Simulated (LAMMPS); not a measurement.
Symmetric tilt boundaries about [001] in Cu (fcc) at 0 K, each the lowest of many starting structures.

All values are model results, not measurements: classical force field (static), pair style eam/fs, file CuZr_mm.eam.fs, run in LAMMPS.

| rotation (°) | energy | Σ | excess volume | plane |
|---|---|---|---|---|
| 22.6 | 0.917 J/m² | 13 | 0.21 Å | (510) |
| 28.1 | 0.963 J/m² | 17 | 0.25 Å | (410) |
| 36.9 | 0.980 J/m² | 5 | 0.30 Å | (310) |
| 53.1 | 1.00 J/m² | 5 | 0.19 Å | (210) |
| 67.4 | 0.809 J/m² | 13 | 0.25 Å | (320) |
| 73.7 | 0.694 J/m² | 25 | 0.23 Å | (430) |
